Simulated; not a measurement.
Take HfS₂ in the CdI2 type structure (space group P-3m1, No. 164; layered, stacked along the Cartesian z axis) as the base.

```
CELL_PARAMETERS angstrom
      3.60570     0.00000     0.00000
     -1.80285     3.12262     0.00000
      0.00000     0.00000     5.76762
ATOMIC_POSITIONS crystal
  Hf 0.00000 0.00000 0.00000
  S  0.33333 0.66667 0.25252
  S  0.66667 0.33333 0.74748
```

Cartesian axes are those of the cell as printed.

Method: plane-wave PAW DFT at the PBE-D3(BJ) level (unnamed code 420 eV), no spin-orbit coupling.

Strains are applied to the cell and any free atomic positions relax.

One change was made to it. Results:

| quantity | base | after |
|---|---|---|
| pressure (mean of the normal stresses, compression positive) | 0.00 GPa | -0.29 GPa |
| band gap | 0.85 eV | 0.86 eV |

**Question.** Which change produced these results?
(A) uniaxial strain ε_xx = −2.00 %
(B) uniaxial strain ε_xx = +1.50 %
(C) uniaxial strain ε_xx = +0.50 %

**Answer.** C, uniaxial strain ε_xx = +0.50 %. For comparison, the pressure in the other runs: uniaxial strain ε_xx = +1.50 % gives -0.86 GPa; uniaxial strain ε_xx = −2.00 % gives 1.26 GPa.

Spin-orbit coupling, missing from the scalar runs, can matter with Hf. Whether these cells are dynamically stable was not tested.
